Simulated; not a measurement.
## A computed series for B: response to strain and stress

Take a hypothetical metallic form of B with the α-Ga structure, not ordinary boron with its B₁₂ icosahedra (space group Cmce, No. 64; a = 2.9254 Å, b = 5.3063 Å, c = 3.2489 Å) as the base. Axes: x, y, z lie along a, b, c of the conventional cell.

Atoms relax in every strained cell; under biaxial strain the out-of-plane vector relaxes, under stress the whole cell.

Calculations: DFT with PBEsol, PAW potentials and a 420 eV plane-wave cutoff, spin-orbit coupling left out.

Notes on the quantities. energy relative to the base: free energy F.

```json
[
 {"case": "base", "pressure": "0.0 GPa", "space group": "Cmce (No. 64)", "energy relative to the base": "0 meV/atom", "shortest interatomic distance": "3.321 bohr"},
 {"case": "biaxial strain +1.82 %, plane normal [001]", "pressure": "-8.5 GPa", "space group": "Cmce (No. 64)", "energy relative to the base": "–", "shortest interatomic distance": "3.368 bohr"},
 {"case": "isotropic strain −5.92 %", "pressure": "68.1 GPa", "space group": "Cmce (No. 64)", "energy relative to the base": "+195 meV/atom", "shortest interatomic distance": "3.136 bohr"},
 {"case": "isotropic strain −2.16 %", "pressure": "19.8 GPa", "space group": "Cmce (No. 64)", "energy relative to the base": "+24 meV/atom", "shortest interatomic distance": "3.255 bohr"},
 {"case": "isotropic strain −0.91 %", "pressure": "7.8 GPa", "space group": "Cmce (No. 64)", "energy relative to the base": "+4.0 meV/atom", "shortest interatomic distance": "3.294 bohr"},
 {"case": "isotropic strain +3.60 %", "pressure": "-23.7 GPa", "space group": "Cmce (No. 64)", "energy relative to the base": "+57 meV/atom", "shortest interatomic distance": "3.428 bohr"},
 {"case": "isotropic strain +4.48 %", "pressure": "-28.1 GPa", "space group": "Cmce (No. 64)", "energy relative to the base": "+86 meV/atom", "shortest interatomic distance": "3.455 bohr"},
 {"case": "uniaxial strain ε_xx = +2.44 %", "pressure": "(withheld)", "space group": "Cmce (No. 64)", "energy relative to the base": "+6.5 meV/atom", "shortest interatomic distance": "3.328 bohr"},
 {"case": "uniaxial strain ε_zz = −1.02 %", "pressure": "2.7 GPa", "space group": "Cmce (No. 64)", "energy relative to the base": "+1.4 meV/atom", "shortest interatomic distance": "3.317 bohr"},
 {"case": "tensor shear ε_xz = +0.62 %", "pressure": "0.0 GPa", "space group": "C2/c (No. 15)", "energy relative to the base": "(withheld)", "shortest interatomic distance": "3.321 bohr"}
]
```

Task: Some entries are withheld; estimate them.

Result: 
- uniaxial strain ε_xx = +2.44 %, pressure: -6.0 GPa
- tensor shear ε_xz = +0.62 %, energy relative to the base: +1.1 meV/atom

For a metal this mesh is rough: anisotropic stresses are uncertain by several tenths of a GPa, and small strain energies follow. Relaxations keep the symmetry of their start, so a distortion to a lower symmetry or another phase is not found. The cell may lie outside the range where this phase exists.
